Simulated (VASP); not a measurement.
**SrTe: stress against strain**

SrTe (rock salt, Fm-3m, 37.994 Å³/atom and stress up to 0.01 GPa in the relaxed cell, cube axes along x, y and z) under an equal strain ε along x and y, with z held. PBE in VASP (plane waves, PAW), 480 eV, 8×8×8 Γ-centred mesh, Gaussian smearing 0.05 eV; ions are relaxed, or left where forces stay under 0.02 eV/Å, within the symmetry of each cell. Stress is positive for a compressed cell.

Here s stands for strain and y for stress xx.

| strain (%) | stress xx (GPa) |
|---|---|
| -3.00 | ? |
| -1.50 | 1.43 |
| -1.00 | 0.93 |
| -0.50 | 0.45 |
| 0.00 | 0.00 |
| 0.50 | -0.41 |
| 1.00 | -0.80 |
| 1.50 | -1.16 |

Taking a straight line for y over the 7 complete rows: Means: s 0, y 0.063. About the means, the sum of products is -6.0450 and the sum of squares of s is 7.0000; the slope is their ratio. Least squares gives y = 0.063 - 0.8636·s. Residuals (row less fit): 0.072, 0.003, -0.045, -0.063, -0.041, 0.001, 0.072; standard error 0.060 (degrees of freedom: 5). The slope gives the elastic constants C11 + C12 = 86 ± 2 GPa (± standard error of the fit, which holds the terms cut off).

**Question.** What does the fit predict for y at s = -3.00, and how far is the calculated value from it?

**Answer.** y = 0.063 - 0.8636 × (-3.0) = 2.654 GPa. The calculation gives 3.17 GPa, 0.516 GPa above the prediction (11.9 % of the range of y in the table). The row lies outside the fitted rows, so this is an extrapolation. From the scatter of the fitted rows alone, a prediction at this place has a standard error of 0.094 GPa, so the miss is 5.5 times that.

A polynomial of degree 2 through the 12 other runs of the series gives 3.14 there, so most of the miss is curvature that the fit leaves out. Spin-orbit coupling is left out, which can shift these values for the heavy elements here. Rows are the converged runs of the series near zero and its far end, less any whose ions stayed unrelaxed beside relaxed ones; series whose fitted rows scatter by over a few per cent of the range, as at a crossing or softening among them, aren't shown in this form. Most that stay on the fit to the last digits aren't either.
